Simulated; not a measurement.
**Zone-centre phonon calculation of a (100) slab of Ba (cut from a parent of space group no. 229; 2 atoms in the cell) at several settings**

```yaml
crystal:
  lattice:
    - [5.12492, 0.00000, 0.00000]
    - [0.00000, 5.12492, 0.00000]
    - [0.00000, 0.00000, 14.51000]
  atoms:
    - { symbol: Ba, position: [0.00000, 0.00000, 0.58649] }
    - { symbol: Ba, position: [0.50000, 0.50000, 0.41351] }
```

Base: LDA (PW92), PAW files made with PBE run with an electronic-structure code. Its settings: kpoints.mp_grid.grid = 5 5 1; hamiltonian.xc = lda; hamiltonian.pseudopotentials = {kind: paw} (the program's default PAW files); scf.occupations.method = fermi_dirac; scf.occupations.width = 0.0073 Ry.

Each line gives the change from the base single point and the result:

- scf.convergence.dr2_threshold: default (1e-07 eV in the single point, 1e-11 eV in phonon runs) → 0.0001 eV; phonons.method: default → dfpt: zone-centre frequencies (cm⁻¹; negative means imaginary) 0, 0, 0, 48, 53, 53.
- phonons.method: default → dfpt: zone-centre frequencies (cm⁻¹; negative means imaginary) 0, 0, 0, 48, 53, 53.
- kpoints.mp_grid.grid: 5 5 1 → 2 2 1; phonons.method: default → dfpt: zone-centre frequencies (cm⁻¹; negative means imaginary) 0, 0, 0, 53, 54, 54.

The starting cell has typed, rounded lattice constants, without a prior relaxation at this level. The slab is cut from that crystal, and its faces are unrelaxed. Its lattice was rescaled in the plane by a random factor within 2.5 % of one.

The frequencies belong to this unrelaxed cell.

Keys are those of the program.
